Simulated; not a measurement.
Defect: Si-vacancy pair (Si on one host Al site, one Al site vacant) in fcc Al, neutral cell. The step: the Si atom itself jumps into the vacancy (Si-vacancy distance between ideal sites 2.86 Å throughout); the atom moves 2.76 Å along (0.00, 0.48, 0.48) of the unit cell; the moving atom starts with neighbours 4 Al at 2.78, 2 Al at 2.84, 5 Al at 2.88 Å and ends with 4 Al at 2.78, 2 Al at 2.84, 5 Al at 2.88 Å. A PBE band (plane-wave PAW, a 3×3×3 k-point mesh shifted by half a step, 32 host sites, 13 SCF runs with any check of the saddle's order, static, no finite-size correction) gives a forward barrier of 0.45 eV. The saddle point's order was not checked, and it lies on a symmetry element of the cell, where a band can be held. Forms of the defect that were not tried may lie lower.

Single points at the band's start and saddle point can refine it. Rough cost of one point, in units of the band's mean SCF on the same machine:

| Level | Cost of one point |
|---|---|
| PBE, a 5×5×5 k-point mesh shifted by half a step | about 4 |
| r2SCAN at 500 eV, a 3×3×3 k-point mesh shifted by half a step | under 2 |

### Question
Which of these move the barrier by more than 0.1 eV, and how far does each move it?

### Answer
Not one does. PBE, a 5×5×5 k-point mesh shifted by half a step: +0.06 eV; r2SCAN at 500 eV, a 3×3×3 k-point mesh shifted by half a step: +0.02 eV. Each functional is compared with PBE at the same k-points.

The program is a code for electronic structure.
